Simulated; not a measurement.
Consider a 16-atom cell of (Mg,Si)N started in the wurtzite structure, site fractions Mg 0.500, Si 0.500, short-range order -0.33 in the first shell of the mixed sites (0 is random, a negative value favours unlike neighbours), space group Pna2_1 at the end, an ordered arrangement that its symmetry holds. Its start:

```
CELL_PARAMETERS angstrom
      6.44737     0.00000     0.00000
      0.00000     5.33211     0.00000
      0.00000     0.00000     5.07832
ATOMIC_POSITIONS crystal
  Mg 0.00181 0.33745 0.99473
  Si 0.49921 0.31959 0.00121
  Si 0.25079 0.81959 0.00120
  Mg 0.74819 0.83746 0.99473
  Mg 0.24819 0.16254 0.49473
  Si 0.75079 0.18041 0.50121
  Mg 0.50181 0.66254 0.49473
  Si 0.99921 0.68041 0.50121
  N  0.97136 0.36012 0.41107
  N  0.52922 0.29965 0.34499
  N  0.22078 0.79965 0.34499
  N  0.77864 0.86012 0.41107
  N  0.27864 0.13988 0.91107
  N  0.72078 0.20035 0.84499
  N  0.47136 0.63988 0.91107
  N  0.02922 0.70035 0.84499
```

Method: PBE (plane waves to 420 eV, PAW). Scalar-relativistic, without spin–orbit coupling; PBE gaps are too small against experiment. Its k-point mesh 3×4×4, Fermi–Dirac width 0.01 eV.

Problem. Predict the alloy's volume, bond lengths and gap.

Solution. The volume per atom is 10.85 Å³. The Mg–N bonds is 2.107 Å on average, from 2.083 to 2.137 (16) and the N–Si bonds is 1.762 Å on average, from 1.746 to 1.772 (16). The PBE gap over the mesh and listed points off it is 4.03 eV.
